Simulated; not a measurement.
Output of an unnamed-code run (abridged):

```
WARN dft: RAYON_NUM_THREADS=1 ignored (pool sized by the plan → 1); use --threads N
Pseudopotentials: kind: paw
Pseudopotential: Fe, paw, valence charge 16
Pseudopotential: Ir, paw, valence charge 17
Crystal: 4 atoms, lattice volume = 54.574 Å³
Basis set: ecut = 420 eV, 1065 PW (Γ)
Bands: 43, of which v1, the nominal top of the filled ones, is band 34 counted from 1 (33 counted from 0)
Symmetry: 16 space group operations
Space group: I4/mmm (ITA 139), of the structure as read, at distance tolerance 3.8e-5 Å
Magnetic group: BNS 139.531 (UNI 1191), of the structure as read, at distance tolerance 3.8e-5 Å
k-points: 59 of 512
PAW frozen core: Fe, regenerated for the run's functional, and the local potential with it
PAW frozen core: Ir, regenerated for the run's functional, and the local potential with it
Initial density: superposition of atomic densities (chi_scale 0.1, normalization cell)
Starting moments: Σ|m| = 4 μB on 1 of 4 sites
Initial wavefunctions: pseudopotential atomic-orbital guess
Eigensolver: davidson
Functional: x = slater, c = lda
iter 1 solved again at ethr=3.00e-3 eV; its pass at ethr=3.10e-3 eV (dr2=2.01e0 eV) is discarded
SCF iter   1: F=—  HF=-39410.850939 eV  |F-HF|=—  |Δ(HF+E_count)|=         —  Δρ=8.72e-2 (↑8.72e-2 ↓4.12e-2)  dr2=2.02e0  dr2_m=1.66e0  M=2.672 μB ∫|m|=2.835 μB  β_m=0.30  ethr=3.00e-3  ⟨swp⟩=1.2  Hψ=22275  notcnv=0
Mixer restart at iter 1: flushing history
all-band conjugate gradients solve this SCF's bands
preconditioner: auto → Kerker (q_TF=auto, 2.823 Å⁻¹)
spin=Collinear: Kerker preconditioning applied to the charge; magnetization (m = ρ↑ − ρ↓) channel mixes plain (no charge-response kernel on spin).
SCF iter   2: F=—  HF=-39410.010133 eV  |F-HF|=—  |Δ(HF+E_count)|=   8.41e-1  Δρ=4.23e-2 (↑4.23e-2 ↓3.69e-2)  dr2=5.24e-1  dr2_m=6.24e-1  M=2.771 μB ∫|m|=2.914 μB  β_m=0.47  ethr=3.00e-3  ⟨swp⟩=2.0  Hψ=6750  notcnv=0
SCF iter   3: F=—  HF=-39410.139013 eV  |F-HF|=—  |Δ(HF+E_count)|=   1.29e-1  Δρ=2.61e-2 (↑2.61e-2 ↓2.46e-2)  dr2=1.05e-1  dr2_m=2.95e-1  M=2.590 μB ∫|m|=2.749 μB  β_m=0.66  ethr=7.83e-4  ⟨swp⟩=2.2  Hψ=8749  notcnv=0  defer=347
SCF iter   4: F=—  HF=-39410.240996 eV  |F-HF|=—  |Δ(HF+E_count)|=   1.02e-1  Δρ=1.48e-2 (↑6.99e-3 ↓1.48e-2)  dr2=1.16e-1  dr2_m=5.14e-2  M=2.317 μB ∫|m|=2.493 μB  β_m=0.78  ethr=1.56e-4  ⟨swp⟩=2.0  Hψ=7904  notcnv=0  defer=347
SCF iter   5: F=—  HF=-39410.114835 eV  |F-HF|=—  |Δ(HF+E_count)|=   1.26e-1  Δρ=2.70e-2 (↑4.95e-3 ↓2.70e-2)  dr2=4.78e-1  dr2_m=7.57e-2  M=2.159 μB ∫|m|=2.338 μB  β_m=0.78  ethr=1.56e-4  ⟨swp⟩=2.1  Hψ=9156  notcnv=0  defer=349  recentre
SCF iter   6: F=—  HF=-39410.215133 eV  |F-HF|=—  |Δ(HF+E_count)|=   1.00e-1  Δρ=3.89e-3 (↑1.90e-3 ↓3.89e-3)  dr2=9.01e-3  dr2_m=3.58e-3  M=2.365 μB ∫|m|=2.537 μB  β_m=0.74  ethr=1.56e-4  ⟨swp⟩=2.1  Hψ=9036  notcnv=0  defer=346
SCF iter   7: F=—  HF=-39410.213068 eV  |F-HF|=—  |Δ(HF+E_count)|=   2.06e-3  Δρ=4.53e-4 (↑4.31e-4 ↓4.53e-4)  dr2=7.65e-4  dr2_m=1.10e-5  M=2.386 μB ∫|m|=2.557 μB  β_m=0.64  ethr=1.34e-5  ⟨swp⟩=1.2  Hψ=5534  notcnv=0  defer=343
SCF iter   8: F=—  HF=-39410.212967 eV  |F-HF|=—  |Δ(HF+E_count)|=   1.01e-4  Δρ=3.51e-4 (↑3.51e-4 ↓1.22e-4)  dr2=9.64e-5  dr2_m=1.65e-5  M=2.388 μB ∫|m|=2.560 μB  β_m=0.82  ethr=1.14e-6  ⟨swp⟩=1.1  Hψ=5093  notcnv=0  defer=343
SCF iter   9: F=—  HF=-39410.212966 eV  |F-HF|=—  |Δ(HF+E_count)|=   1.10e-6  Δρ=2.14e-4 (↑2.14e-4 ↓6.97e-5)  dr2=1.26e-5  dr2_m=9.25e-6  M=2.391 μB ∫|m|=2.564 μB  β_m=0.83  ethr=1.44e-7  ⟨swp⟩=1.1  Hψ=5105  notcnv=0  defer=343
SCF iter  10: F=—  HF=-39410.212963 eV  |F-HF|=—  |Δ(HF+E_count)|=   3.49e-6  Δρ=1.95e-5 (↑1.41e-5 ↓1.95e-5)  dr2=4.35e-7  dr2_m=5.52e-8  M=2.393 μB ∫|m|=2.566 μB  β_m=0.92  ethr=1.88e-8  ⟨swp⟩=1.6  Hψ=6751  notcnv=0  defer=343
SCF iter  11: F=—  HF=-39410.212963 eV  |F-HF|=—  |Δ(HF+E_count)|=   1.28e-7  Δρ=2.44e-5 (↑9.90e-6 ↓2.44e-5)  dr2=1.75e-7  dr2_m=1.42e-7  M=2.393 μB ∫|m|=2.566 μB  β_m=0.96  ethr=6.49e-10  ⟨swp⟩=2.0  Hψ=6215  notcnv=0  defer=343
SCF iter  12: F=—  HF=-39410.212963 eV  |F-HF|=—  |Δ(HF+E_count)|=  1.96e-10  Δρ=7.36e-6 (↑2.20e-6 ↓7.36e-6)  dr2=2.44e-8  dr2_m=1.04e-8  M=2.393 μB ∫|m|=2.566 μB  β_m=0.98  ethr=2.61e-10  ⟨swp⟩=1.9  Hψ=6562  notcnv=0  defer=343
SCF iter  13: F=-39410.212963 eV  HF=-39410.212963 eV  |F-HF|=2.81e-8  |Δ(HF+E_count)|=   2.18e-9  Δρ=5.04e-6 (↑1.68e-6 ↓5.04e-6)  dr2=2.96e-8  dr2_m=1.59e-9  M=2.393 μB ∫|m|=2.566 μB  ethr=3.64e-11  ⟨swp⟩=6.9  Hψ=15771  notcnv=0
SCF 1 converged in 13 iterations: F = -39410.212963 eV  dr2 = 2.96e-8
SCF converged after 13 iterations
Magnetization: 2.3931 μB (34.6965 up, 32.3035 down)
Absolute magnetization: 2.5704 μB (∫|ρ↑−ρ↓|, with the PAW one-centre terms)
Spin contamination: 0.2346 ħ² per cell (⟨S²⟩ above its minimum at these occupations)
Per-site moments (μB) at R_I (Å): [(2.2397521987341564, 1.1056949160677507), (0.0857226705368194, 1.1056949160677507), (0.08572267053681927, 1.1056949160677507), (0.009496052116217148, 1.1056949160677507)]
Free energy (F): -39410.212963 eV
Harris-Foulkes:  -39410.212963 eV  (|F-HF|=2.81e-8)
Internal energy: -39410.188976 eV  (E = F + TS)
E sigma→0 (E₀):  -39410.200969 eV
Entropy (-TS):   -0.023987 eV (-5.997 meV/atom)
Fermi energy:    23.437131 eV
--- Per-component energies (eV) ---
  E_band       = -493.493314
  E_kinetic    = 2217.998501
  E_local      = -5372.544416  (includes V_loc(G=0)·N_el)
  E_nonlocal   = 462.825841
  E_hartree    = 2130.704853
  E_xc         = -915.973815
  E_vxc        = -1050.695207  (∫ρ·V_xc dr)
  E_paw        = -28164.985454  (= ΣΔE_a)
  E_vpaw       = -1012.494392  (= ΣTr[D̂ρ^β])
  E_aug_tail   = 0.000932  (compensation charges beyond the density's cutoff)
  E_ewald      = -9769.851759
  E_core_change = 1.636342  (= ΣΔE_core)
  E_smearing   = -0.023987  (= −TS)
  E_closure    = 0.000000  (closes the sum)
  Σ components = -39410.212963   (vs F -39410.212963, Δ=0.00e0)
--- Forces (eV/Å), atoms counted from 1 ---
  atom   1  Fe     0.00000000     0.00000000     0.00000000
   [... zero for the other atoms too ...]
  max |Σ_I F_I| component: 1.21e-17 eV/Å
--- Stress (GPa, compression-positive) ---
      -13.435650       0.000000       0.000000
        0.000000     -13.435650      -0.000000
        0.000000      -0.000000     -13.012939
  P = ⅓ Tr σ = -13.2947 GPa (-132.947 kbar)
  The stress holds the Pulay correction. Without it, at fixed plane waves, as pw.x and ABINIT print it: P = -13.3619 GPa
--- Band table (eV; the first three rows and the last of 118) ---
  k-point 0 ↑: bands = ["-69.3139", "-69.1897", "-69.1508", "-64.2459", "-30.7326", "-30.6530", "-30.6530", "-26.3718", "-26.1998", "-26.1998", "-26.1113", "-26.1113", "-25.9224", "-25.7625", "-25.7375", "-25.7375", "12.9628", "16.2887", "16.8379", [...]
  k-point 1 ↑: bands = ["-69.3120", "-69.1879", "-69.1545", "-64.2459", "-30.7324", "-30.6537", "-30.6521", "-26.3841", "-26.1789", "-26.1456", "-26.1341", "-26.1162", "-25.8936", "-25.8062", "-25.7722", "-25.7327", "13.4061", "16.5823", "17.1287", [...]
  k-point 2 ↑: bands = ["-69.3074", "-69.1833", "-69.1634", "-64.2459", "-30.7320", "-30.6555", "-30.6517", "-26.4133", "-26.2079", "-26.1341", "-26.1205", "-25.9736", "-25.9611", "-25.8401", "-25.8043", "-25.7251", "14.5992", "17.1125", "17.3844", [...]
  k-point 58 ↓: bands = ["-69.2920", "-69.1490", "-69.0982", "-61.7757", "-28.2925", "-28.2883", "-28.2883", "-26.2739", "-26.2739", "-26.1409", "-25.9504", "-25.9072", "-25.9072", "-25.8452", "-25.7233", "-25.7233", "15.4695", "16.0246", "16.6515", [...]
```

The structure:

```xyz
4
Lattice="-1.8989 1.8989 3.7837 1.8989 -1.8989 3.7837 1.8989 1.8989 -3.7837" Properties=species:S:1:pos:R:3 pbc="T T T"
Fe     0.0000     0.0000     0.0000
Ir     0.0000     1.8989     1.8918
Ir     1.8989     0.0000     1.8918
Ir     0.0000     0.0000     3.7837
```
Moments meant for the start (each program seeds them in its own way; μB, in the order of the atoms Fe Ir Ir Ir): 4.0 0.0 0.0 0.0.

Task: What input produced this log?

Result: Other spellings and defaults could give the same log, and not every line can be read from it. The input that was run (DFT, LDA (PW92), plane waves, default PAW files made with PBE):

Unnamed-code input:
```yaml
# FeIr3
crystal:
  lattice:
    - [-1.89891300, 1.89891300, 3.78368200]
    - [1.89891300, -1.89891300, 3.78368200]
    - [1.89891300, 1.89891300, -3.78368200]
  atoms:
    - { symbol: Fe, position: [0.00000000, 0.00000000, 0.00000000], spin: 4.0 }
    - { symbol: Ir, position: [0.75000000, 0.25000000, 0.50000000] }
    - { symbol: Ir, position: [0.25000000, 0.75000000, 0.50000000] }
    - { symbol: Ir, position: [0.50000000, 0.50000000, 0.00000000] }
basis:
  ecutwfc: 420.0
kpoints:
  mp_grid:
    grid: [8, 8, 8]
hamiltonian:
  xc: lda
  pseudopotentials:
    kind: paw
magnetization:
  spin_polarized: true
scf:
  occupations:
    method: gaussian
    width: 0.1
output:
  forces: true
  eigenvalues: true
  stress: true
```

The starting cell comes from a database of computed structures (which also holds hypothetical and non-ambient phases and stackings), without a prior relaxation at this level. Its lattice was rescaled by up to half a per cent. Spin-orbit coupling is off. With one magnetic atom in the cell only a parallel order is possible. With a pressure of about -13 GPa the cell is away from its equilibrium volume at this level. The unnamed code's pressure includes its estimate of the finite-basis (Pulay) stress.

The unnamed code is a program for electronic structure.
